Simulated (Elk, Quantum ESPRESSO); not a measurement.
Equation of state of wurtzite ZnS (space group 186): energy against volume (Elk, LDA)

```
CELL_PARAMETERS angstrom
      3.67143     0.00000     0.00000
     -1.83571     3.17955     0.00000
      0.00000     0.00000     6.01653
ATOMIC_POSITIONS crystal
  Zn 0.33333 0.66667 0.00000
  Zn 0.66667 0.33333 0.50000
  S  0.33333 0.66667 0.37500
  S  0.66667 0.33333 0.87500
```

Computed with LDA (PW92), all-electron FP-LAPW, Elk's shipped species files, default APW+lo basis run with Elk. Settings: xctype = 3; rgkmax = 7.98; stype = 3; swidth = 0.000367493 Ha; ngridk = 10 10 6; rmtscf = 0.86; sphere radii = {Zn: 2.064, S: 1.892} bohr. The cell above is the first row's. The rows scale it uniformly. In all rows fractional positions and the k mesh are held. E is the free energy at the stated smearing, counted from the lowest row.

```csv
V (Å^3/atom),E (meV/atom)
17.558,?
17.940,7.13
18.322,1.26
18.704,0.00
19.085,3.01
19.467,9.61
19.849,19.47
20.230,32.38
20.612,47.86
```

**Question.** Using the third-order Birch-Murnaghan form, a cubic in V^(-2/3), estimate the missing E at V = 17.558 from the other rows, showing the fit.

**Answer.** With u = V^(-2/3) - 0.139, the rows have u = 0.006921, 0.004886, 0.002920, 0.001025, -0.000813, -0.002592, -0.004310, -0.005979. Least squares gives E = 6.200 - 3722.89·u + 549418·u² + 1128165·u³. Residuals (row less fit): 0.005, 0.002, -0.042, 0.048, 0.021, -0.051, 0.019, 0.001; standard error 0.043 (degrees of freedom: 4). Its minimum lies at u = 0.003353, so V0 = (0.142353)^(-3/2) = 18.62. There d²E/du² = 1122000 and d³E/du³ = 6769000, so B0 = (4/9) × 18.62^(-7/3) × 1122000 × 0.160218 = 86.9 GPa (the last factor turns the table's units into GPa), and B0' = 4 + (2/3) × 0.142353 × (6769000)/1122000 = 4.6. At the withheld row, u = 0.009030, so E = 6.200 - 3722.89 × 0.009030 + 549418 × 0.009030² + 1128165 × 0.009030³ = 18.213 meV/atom. The calculation gives 18.11 meV/atom, 0.103 meV/atom below the prediction (0.2 % of the range of E in the table). The row lies outside the fitted rows, so this is an extrapolation. From the scatter of the fitted rows alone, a prediction at this place has a standard error of 0.128 meV/atom, so the miss is 0.8 times that.

Carrying the step between the two nearest rows on in a straight line would have given 13.00, off by 5.11; series whose last step already gives the withheld value aren't shown. The scan was laid around a cell of about the measured size, scaled by a guess for this functional; axis ratios and inner coordinates come from that cell. This is the high-temperature polymorph. The runs keep the symmetry of the cell, so they don't test it for distortions. A plane-wave scan with LDA in the PZ parametrisation (Quantum ESPRESSO, GBRV) gives V0 = 18.63 Å^3/atom and B0 = 85.9 GPa; a Birch-Murnaghan fit to all rows here lies -0.1 % from it in V0 and 1 % in B0; the two differ in basis, in the treatment of the core and in the parametrisation of LDA correlation, and may differ in mesh. Values depend on the basis (sphere radii, cutoffs, local orbitals), which need not be converged. The shape of the cell and the inner coordinates aren't relaxed, so V0 and B0 belong to this uniform scaling; a relaxed crystal lies no higher in energy and is usually softer. Sphere radii are the same in all rows. Cutoffs and mesh are single choices, not tested for convergence of this quantity. Series with a scatter that would blur these digits, or in which a gap closes, are not shown. Nor are scans whose minimum lies at an end fitted in this form.
